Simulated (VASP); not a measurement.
# InSb: energy against volume

InSb (zinc blende, F-43m, 34.620 Å³/atom and stress up to 0.05 GPa in the relaxed cell, cube axes along x, y and z) under an equal strain ε along all three axes. PBEsol in VASP (plane waves, PAW), 480 eV, 8×8×8 Γ-centred mesh, Methfessel-Paxton smearing 0.10 eV; ions are relaxed, or left where forces stay under 0.02 eV/Å, within the symmetry of each cell.

Here V stands for volume and E for E less E0.

| volume (Å³/atom) | E less E0 (meV/atom) | pressure (GPa) |
|---|---|---|
| 32.585 | 19.04 | 3.07 |
| 33.086 | 10.68 | 2.24 |
| 33.592 | 4.81 | 1.45 |
| 34.104 | 1.30 | 0.72 |
| 34.620 | 0.00 | 0.05 |
| 35.142 | 0.80 | -0.57 |
| 35.670 | 3.57 | -1.14 |
| 36.202 | 8.20 | -1.67 |
| 36.740 | 14.60 | -2.16 |
| 37.831 | ? | ? |

Taking the third-order Birch-Murnaghan form, a cubic in V^(-2/3) for E over the 9 complete rows: With u = V^(-2/3) - 0.0942, the rows have u = 0.0038215, 0.0028295, 0.0018527, 0.0008889, -0.0000583, -0.0009929, -0.0019150, -0.0028213, -0.0037156. Least squares gives E = 0.018 + 383.0·u + 1180340·u² + 5716368·u³. Residuals (row less fit): 0.002, -0.001, -0.005, 0.005, 0.000, 0.004, -0.003, -0.004, 0.003; standard error 0.005 (degrees of freedom: 5). Its minimum lies at u = -0.0001624, so V0 = (0.0940376)^(-3/2) = 34.68. There d²E/du² = 2355000 and d³E/du³ = 3.430e7, so B0 = (4/9) × 34.68^(-7/3) × 2355000 × 0.160218 = 42.8 GPa (the last factor turns the table's units into GPa).

Task: Predict the withheld E at V = 37.831 from the fit, and compare with the calculation.

Result: u = -0.0054637, so E = 0.018 + 383.0 × (-0.0054637) + 1180340 × (-0.0054637)² + 5716368 × (-0.0054637)³ = 32.229 meV/atom. The calculation gives 32.26 meV/atom, 0.031 meV/atom above the prediction (0.1 % of the range of E in the table). The row lies outside the fitted rows, so this is an extrapolation. The scatter of the fitted rows lies at the last printed digit.

This level leaves no gap over 0.05 eV at strain -2.00, -1.50, -1.00, -0.50, 0.00, 0.50, 1.00, 1.50, 2.00, 3.00 %. Spin-orbit coupling is left out, which can shift these values for the heavy elements here. Other structures, which can take over under pressure, weren't tried. The same form fitted to the pressure column gives B0' = 4.8. Rows are the converged runs of the series near zero and its far end; series whose fitted rows scatter by over a few per cent of the range, as at a crossing or softening among them, aren't shown in this form.
